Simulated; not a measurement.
## Worked example: self-consistent single point of LaSF (P4/nmm, 6 atoms in the cell) in the unnamed code

Computed with PBEsol, default PAW files made with PBE (plane waves; the unnamed code).

The input file:

Unnamed-code input:
```yaml
crystal:
  lattice:
    - [4.03980000, 0.00000000, 0.00000000]
    - [0.00000000, 4.03980000, 0.00000000]
    - [0.00000000, 0.00000000, 6.96970000]
  atoms:
    - { symbol: F, position_ang: [0.00000000, 0.00000000, 0.00000000] }
    - { symbol: F, position_ang: [2.01990000, 2.01990000, 0.00000000] }
    - { symbol: La, position_ang: [2.01990000, 0.00000000, 1.60651585] }
    - { symbol: La, position_ang: [0.00000000, 2.01990000, 5.36318415] }
    - { symbol: S, position_ang: [2.01990000, 0.00000000, 4.51636560] }
    - { symbol: S, position_ang: [0.00000000, 2.01990000, 2.45333440] }
kpoints:
  mp_grid:
    grid: [6, 6, 4]
hamiltonian:
  xc: pbesol
  pseudopotentials:
    kind: paw
scf:
  occupations:
    method: cold
    width: 0.136
output:
  forces: true
  eigenvalues: true
  stress: true
```

Output (repeated stretches shortened):

```
WARN basis.ecutwfc = 420 eV, the default
WARN dft: RAYON_NUM_THREADS=1 ignored (pool sized by the plan → 1); use --threads N
Pseudopotentials: kind: paw
Pseudopotential: F, paw, valence charge 7
Pseudopotential: La, paw, valence charge 11
Pseudopotential: S, paw, valence charge 6
Crystal: 6 atoms, lattice volume = 113.745 Å³
Basis set: ecut = 420 eV, 2239 PW (Γ), exchange–correlation on 60×60×96 points (8 copies of the dense FFT grid, shifted against one another)
Bands: 30, of which v1, the nominal top of the filled ones, is band 24 counted from 1 (23 counted from 0)
Symmetry: 16 space group operations
Space group: P4/nmm (ITA 129), of the structure as read, at distance tolerance 4.8e-5 Å
k-points: 30 of 144
PAW frozen core: F, regenerated for the run's functional, and the local potential with it
PAW frozen core: La, regenerated for the run's functional, and the local potential with it
PAW frozen core: S, regenerated for the run's functional, and the local potential with it
Initial density: superposition of atomic densities (neutral atoms: chi_scale 0, normalization atom), corrected by the library's trained network
Initial wavefunctions: pseudopotential atomic-orbital guess
Eigensolver: davidson
Functional: x = pbesol(κ = 0.804, μ = 0.12345679012345678), c = pbesol(β = 0.046)
SCF iter   1: F=—  HF=-15706.490846 eV  |F-HF|=—  |Δ(HF+E_count)|=         —  Δρ=1.10e-2  dr2=1.10e-1  ethr=1.77e-3  ⟨swp⟩=5.0  Hψ=3913  notcnv=0
all-band conjugate gradients solve this SCF's bands
preconditioner: auto → Resta (q_TF=auto, 2.363 Å⁻¹)
SCF iter   2: F=—  HF=-15706.466234 eV  |F-HF|=—  |Δ(HF+E_count)|=   2.46e-2  S|Δr|=    0.00e0  Δρ=3.12e-3  dr2=7.68e-3  ethr=2.29e-4  ⟨swp⟩=2.8  Hψ=2047  notcnv=0  defer=20
SCF iter   3: F=—  HF=-15706.465833 eV  |F-HF|=—  |Δ(HF+E_count)|=   4.01e-4  S|Δr|=    0.00e0  Δρ=1.33e-3  dr2=1.51e-3  ethr=1.60e-5  ⟨swp⟩=2.0  Hψ=1517  notcnv=0  defer=20
SCF iter   4: F=—  HF=-15706.466142 eV  |F-HF|=—  |Δ(HF+E_count)|=   3.09e-4  S|Δr|=    0.00e0  Δρ=6.75e-4  dr2=5.48e-4  ethr=3.15e-6  ⟨swp⟩=2.6  Hψ=1471  notcnv=0  defer=20
SCF iter   5: F=—  HF=-15706.466197 eV  |F-HF|=—  |Δ(HF+E_count)|=   5.44e-5  S|Δr|=    0.00e0  Δρ=1.57e-4  dr2=3.48e-5  ethr=1.14e-6  ⟨swp⟩=2.0  Hψ=1300  notcnv=0  defer=20
SCF iter   6: F=—  HF=-15706.466208 eV  |F-HF|=—  |Δ(HF+E_count)|=   1.12e-5  S|Δr|=    0.00e0  Δρ=1.87e-5  dr2=6.12e-7  ethr=7.26e-8  ⟨swp⟩=2.0  Hψ=1368  notcnv=0  defer=1
SCF iter   7: F=-15706.466208 eV  HF=-15706.466208 eV  |F-HF|=2.79e-9  |Δ(HF+E_count)|=   2.54e-7  S|Δr|=    0.00e0  Δρ=2.69e-6  dr2=1.15e-8  ethr=2.08e-10  ⟨swp⟩=10.6  Hψ=4420  notcnv=0
SCF 1 converged in 7 iterations: F = -15706.466208 eV  dr2 = 1.15e-8
SCF converged after 7 iterations
Stability not checked (fill_not_monotonic)
Free energy (F): -15706.466208 eV
Harris-Foulkes:  -15706.466208 eV  (|F-HF|=2.79e-9)
Internal energy: -15706.466208 eV  (E = F + TS)
E sigma→0 (E₀):  -15706.466208 eV
Fermi energy:    9.935872 eV
Step filling:    the computed levels leave a gap of 1.3609 eV = 10.0 smearing widths
--- Per-component energies (eV) ---
  E_band       = -79.484206
  E_kinetic    = 1008.711637
  E_local      = -2111.688443  (includes V_loc(G=0)·N_el)
  E_nonlocal   = 400.105276
  E_hartree    = 785.569092
  E_xc         = -627.925998
  E_vxc        = -674.322595  (∫ρ·V_xc dr)
  E_paw        = -12214.283224  (= ΣΔE_a)
  E_vpaw       = -273.431663  (= ΣTr[D̂ρ^β])
  E_aug_tail   = 0.004087  (compensation charges beyond the density's cutoff)
  E_ewald      = -2947.506438
  E_core_change = 0.547803  (= ΣΔE_core)
  E_smearing   = 0.000000  (= −TS)
  E_closure    = 0.000000  (closes the sum)
  Σ components = -15706.466208   (vs F -15706.466208, Δ=0.00e0)
--- Forces (eV/Å), atoms counted from 1 ---
  atom   1  F      0.00000000     0.00000000    -0.00000000
  atom   2  F      0.00000000     0.00000000    -0.00000000
  atom   3  La     0.00000000     0.00000000    -0.01965184
  atom   4  La     0.00000000     0.00000000     0.01965184
  atom   5  S      0.00000000     0.00000000     0.10284152
  atom   6  S      0.00000000     0.00000000    -0.10284152
  max |Σ_I F_I| component: 2.78e-17 eV/Å
--- Stress (GPa, compression-positive) ---
       -2.737439       0.000000       0.000000
        0.000000      -2.737439       0.000000
        0.000000       0.000000      -2.447815
  P = ⅓ Tr σ = -2.6409 GPa (-26.409 kbar)
  The stress holds the Pulay correction. Without it, at fixed plane waves, as pw.x and ABINIT print it: P = -2.8678 GPa
--- Band table (eV; the first three rows and the last of 30) ---
  k-point 0: bands = ["-22.3310", "-22.2466", "-14.2828", "-13.8783", "-5.9859", "-5.9524", "-5.9524", "-5.8709", "-5.7872", "-5.7872", "-1.7180", "-1.5379", "3.6303", "3.6303", "3.7888", "3.9285", "4.8368", "4.8368", "6.9197", "7.8672", "7.8672", [...]
  k-point 1: bands = ["-22.3260", "-22.2518", "-14.2820", "-13.8783", "-6.1406", "-5.9382", "-5.9382", "-5.8022", "-5.8022", "-5.7040", "-1.7687", "-1.4891", "3.6408", "3.6408", "3.7847", "3.9292", "4.8200", "4.8200", "6.9513", "7.9216", "7.9216", [...]
  k-point 2: bands = ["-22.3201", "-22.2578", "-14.2813", "-13.8784", "-6.2202", "-5.9198", "-5.9198", "-5.8214", "-5.8214", "-5.6120", "-1.8090", "-1.4505", "3.6516", "3.6516", "3.7810", "3.9265", "4.8029", "4.8029", "7.0223", "7.9816", "7.9816", [...]
  k-point 29: bands = ["-22.2032", "-22.2032", "-14.1959", "-14.1959", "-6.2809", "-6.2809", "-6.0701", "-6.0701", "-5.8717", "-5.8717", "-1.5581", "-1.5581", "3.4433", "3.4433", "4.3368", "4.3368", "4.9650", "4.9650", "6.6850", "6.6850", "8.1014", [...]
```

The run converged in 7 iterations.

The starting cell comes from a database of published, mostly measured structures (it also holds non-ambient and calculated ones), without a prior relaxation at this level. The unnamed code's pressure includes its estimate of the finite-basis (Pulay) stress.
